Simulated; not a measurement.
Consider SiO$_{2}$ (space group P4_2/nmc, No. 137; a = 2.821 Å, c = 8.603 Å). Axes: x, y, z lie along a, b, c of the conventional cell.

Now apply this change: biaxial strain +2.88 %, plane normal [001] (Cartesian); in-plane vectors clamped, the third vector and the atoms free.

Levels (PAW): PBEsol (420 eV, spin-orbit coupling left out); r2SCAN (500 eV, no SOC); HSE06 (420 eV, without spin-orbit coupling).

One geometry, relaxed with PBEsol, under each level:

| level | band gap | lowest conduction level above the VBM at special points | pressure |
|---|---|---|---|
| PBEsol | 4.49 eV | Γ 4.49 eV; Z 5.24 eV; M 7.18 eV; X 7.22 eV | -5.58 GPa |
| r2SCAN | 5.35 eV | Γ 5.35 eV; Z 6.12 eV; M 8.11 eV; X 8.25 eV | -8.36 GPa |
| HSE06 | [?] | [?] | – |

**Question.** Give the withheld HSE06 results.

**Answer.** 
- HSE06, band gap: 6.50 eV
- HSE06, lowest conduction level above the VBM at special points: Γ 6.50 eV; Z 7.29 eV; M 9.24 eV

Some levels are single points on a geometry relaxed with another level. HSE06 gaps are upper bounds (no full band path). No symmetry-breaking start was tried, so stability is untested. SiO2 in this structure type is a model phase that may not exist.
